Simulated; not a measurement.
Response to strain in MoSi2

Base system: MoSi₂ (space group I4/mmm, No. 139; relaxed with 0.1 eV smearing).

```xyz
3
Lattice="-1.6084 1.6084 3.9373 1.6084 -1.6084 3.9373 1.6084 1.6084 -3.9373" Properties=species:S:1:pos:R:3 pbc="T T T"
Si     0.0000     0.0000     5.2360
Si     0.0000     0.0000     2.6386
Mo     0.0000     0.0000     0.0000
```

Cartesian axes are those of the cell as printed.

Strains are applied to the cell and any free atomic positions relax; under biaxial strain the out-of-plane vector relaxes too.

Computed with Kohn–Sham DFT with the PBE functional, run with PAW and 420 eV plane waves, no SOC.

Candidates:
(a) biaxial strain +3.00 %, plane normal [001], relaxed out of plane
(b) biaxial strain −2.00 %, plane normal [001], relaxed out of plane
(c) biaxial strain +2.00 %, plane normal [001], relaxed out of plane
(d) biaxial strain −1.50 %, plane normal [001], relaxed out of plane

**Question.** Order them by out-of-plane strain, highest first.

**Answer.** (b) biaxial strain −2.00 %, plane normal [001], relaxed out of plane (+0.80 %), (d) biaxial strain −1.50 %, plane normal [001], relaxed out of plane (+0.58 %), (c) biaxial strain +2.00 %, plane normal [001], relaxed out of plane (-0.66 %), (a) biaxial strain +3.00 %, plane normal [001], relaxed out of plane (-0.96 %)

No phonon test of stability was made. All final runs are without spin polarisation.
